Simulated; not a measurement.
A structure of Pd 2H with hex-E stacking, 11 layers (in a parent form that need not be the stable one) off equilibrium:

```yaml
crystal:
  lattice:
    - [2.77773, 0.00000, 0.00000]
    - [-1.38887, 2.40559, 0.00000]
    - [0.00000, 0.00000, 25.40150]
  atoms:
    - { symbol: Pd, position: [0.00000, 0.00000, 0.00000] }
    - { symbol: Pd, position: [0.33333, 0.66667, 0.09091] }
    - { symbol: Pd, position: [0.00000, 0.00000, 0.18182] }
    - { symbol: Pd, position: [0.33333, 0.66667, 0.27273] }
    - { symbol: Pd, position: [0.00000, 0.00000, 0.36364] }
    - { symbol: Pd, position: [0.33333, 0.66667, 0.45455] }
    - { symbol: Pd, position: [0.00000, 0.00000, 0.54545] }
    - { symbol: Pd, position: [0.33333, 0.66667, 0.63636] }
    - { symbol: Pd, position: [0.00000, 0.00000, 0.72727] }
    - { symbol: Pd, position: [0.33333, 0.66667, 0.81818] }
    - { symbol: Pd, position: [0.66667, 0.33333, 0.90909] }
```

Calculation: PBE (plane waves to 420 eV, PAW). Spin–orbit coupling is left out. Its k-point mesh 27×27×4, Fermi–Dirac width 0.1 eV.

**Question.** What forces act on the atoms (eV/Å, in the order given), and what is the pressure?

**Answer.** 
```json
[
 {"atom": "Pd1", "Fx": "0.000", "Fy": "0.000", "Fz": "-0.058"},
 {"atom": "Pd2", "Fx": "0.000", "Fy": "0.000", "Fz": "-0.055"},
 {"atom": "Pd3", "Fx": "0.000", "Fy": "0.000", "Fz": "0.001"},
 {"atom": "Pd4", "Fx": "0.000", "Fy": "0.000", "Fz": "0.000"},
 {"atom": "Pd5", "Fx": "0.000", "Fy": "0.000", "Fz": "0.000"},
 {"atom": "Pd6", "Fx": "0.000", "Fy": "0.000", "Fz": "0.000"},
 {"atom": "Pd7", "Fx": "0.000", "Fy": "0.000", "Fz": "0.000"},
 {"atom": "Pd8", "Fx": "0.000", "Fy": "0.000", "Fz": "-0.001"},
 {"atom": "Pd9", "Fx": "0.000", "Fy": "0.000", "Fz": "0.055"},
 {"atom": "Pd10", "Fx": "0.000", "Fy": "0.000", "Fz": "0.058"},
 {"atom": "Pd11", "Fx": "0.000", "Fy": "0.000", "Fz": "0.000"}
]
```

Pressure: -0.22 GPa.
